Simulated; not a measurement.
**PBE against PBEsol: HfSi, biaxial strain +2.27 %, plane normal [001], relaxed out of plane**

Consider HfSi (space group Pnma, No. 62; a = 6.8999 Å, b = 3.7924 Å, c = 5.2492 Å). Axes: x, y, z lie along a, b, c of the conventional cell.

(Cell as relaxed with PBE.)

Levels (PAW, earlier PAW set): PBE (420 eV, no spin-orbit coupling); PBEsol (420 eV, without spin-orbit coupling).

Each level relaxes its own structure.

```json
[
 {"base": "volume per atom", "PBE": "17.17 Å³", "PBEsol": "16.68 Å³"},
 {"base": "band gap", "PBE": "zero", "PBEsol": "zero"}
]
```

The change: tensile biaxial strain of 2.27 % in the plane normal to [001], as in epitaxy on a mismatched substrate; the out-of-plane cell vector and the atoms relax.

```csv
quantity,PBE,PBEsol
shortest interatomic distance,2.510 Å,?
"pressure (mean of the normal stresses, compression positive)",-4.2 GPa,?
band gap,zero,?
```

Problem. Predict the PBEsol column.

Solution. 
- shortest interatomic distance, PBEsol: 2.486 Å
- pressure (mean of the normal stresses, compression positive), PBEsol: -4.6 GPa
- band gap, PBEsol: zero

PBE's shortest interatomic distance lies 0.0232 Å above PBEsol's (0.9 %); PBE's pressure lies 0.31 GPa above PBEsol's; the two agree on the band gap. Neither level is exact; PBEsol is the comparison here, not a measurement.

Without a gap, meshes like the base's 7×12×9 leave anisotropic stresses uncertain by several tenths of a GPa, and small strain energies with them. Whether these cells are dynamically stable was not tested. All final runs are without spin polarisation.
